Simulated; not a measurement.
Start of a relaxation of (Zn,Cd)O alloy cell Cd3Zn5O8 (wurtzite start), prepared with a machine-learned potential:

```xyz
32
Lattice="6.8705 0.0000 0.0000 -3.4352 5.9536 -0.0008 0.0000 -0.0015 11.0067" Properties=species:S:1:pos:R:3 pbc="T T T"
Cd     0.0000     1.9582    -0.0159
Cd     0.0000     1.9574     5.4874
Zn    -1.7554     4.9725    -0.0185
Zn    -1.7554     4.9718     5.4848
Cd     3.4352     1.9979    -0.0007
Cd     3.4352     1.9971     5.5026
Zn     1.7554     4.9725    -0.0185
Zn     1.7554     4.9718     5.4848
Zn     1.7185     0.9506     2.7354
Zn     1.7185     0.9498     8.2387
Cd     0.0000     4.0150     2.7387
Cd     0.0000     4.0143     8.2421
Zn     5.1519     0.9506     2.7354
Zn     5.1519     0.9499     8.2387
Zn     3.4352     4.0094     2.7354
Zn     3.4352     4.0086     8.2388
O      0.0000     1.8525     2.2260
O      0.0000     1.8517     7.7293
O     -1.8477     5.0227     2.0013
O     -1.8477     5.0220     7.5046
O      3.4352     1.9952     2.2569
O      3.4352     1.9945     7.7602
O      1.8477     5.0227     2.0013
O      1.8477     5.0220     7.5046
O      1.7326     0.8412     4.7181
O      1.7327     0.8404    10.2215
O      0.0000     4.1177     4.9915
O      0.0000     4.1169    10.4948
O      5.1378     0.8411     4.7181
O      5.1378     0.8404    10.2215
O      3.4352     4.1033     4.7562
O      3.4352     4.1025    10.2595
```

These are PBE (plane waves to 420 eV, PAW) values and carry that method's errors. Spin–orbit coupling is left out. Its k-point mesh 4×4×2, Fermi–Dirac width 0.01 eV.

Held fixed: nothing of the cell; free forces relaxed under 0.03 eV/Å.

Q: What does it relax into, and how much energy is released?

A: The energy falls by 0.041 eV, and the end has space group Cm, which the start had and the run cannot lower.

```xyz
32
Lattice="6.8144 0.0000 0.0000 -3.4072 5.9449 -0.0129 0.0000 -0.0239 10.9724" Properties=species:S:1:pos:R:3 pbc="T T T"
Cd     0.0000     1.9438    -0.0148
Cd     0.0000     1.9319     5.4714
Zn    -1.7404     4.9631    -0.0282
Zn    -1.7404     4.9511     5.4580
Cd     3.4072     2.0050    -0.0048
Cd     3.4072     1.9931     5.4814
Zn     1.7404     4.9631    -0.0282
Zn     1.7404     4.9511     5.4580
Zn     1.7054     0.9454     2.7258
Zn     1.7054     0.9334     8.2120
Cd     0.0000     4.0170     2.7227
Cd     0.0000     4.0051     8.2089
Zn     5.1090     0.9454     2.7258
Zn     5.1090     0.9334     8.2120
Zn     3.4072     4.0009     2.7170
Zn     3.4072     3.9889     8.2032
O      0.0000     1.8651     2.2140
O      0.0000     1.8532     7.7002
O     -1.8290     5.0141     1.9810
O     -1.8290     5.0022     7.4672
O      3.4072     1.9940     2.2405
O      3.4072     1.9821     7.7267
O      1.8290     5.0141     1.9810
O      1.8290     5.0022     7.4672
O      1.7240     0.8257     4.7064
O      1.7240     0.8138    10.1926
O      0.0000     4.0764     4.9667
O      0.0000     4.0644    10.4529
O      5.0904     0.8257     4.7064
O      5.0904     0.8138    10.1926
O      3.4072     4.0763     4.7329
O      3.4072     4.0644    10.2191
```
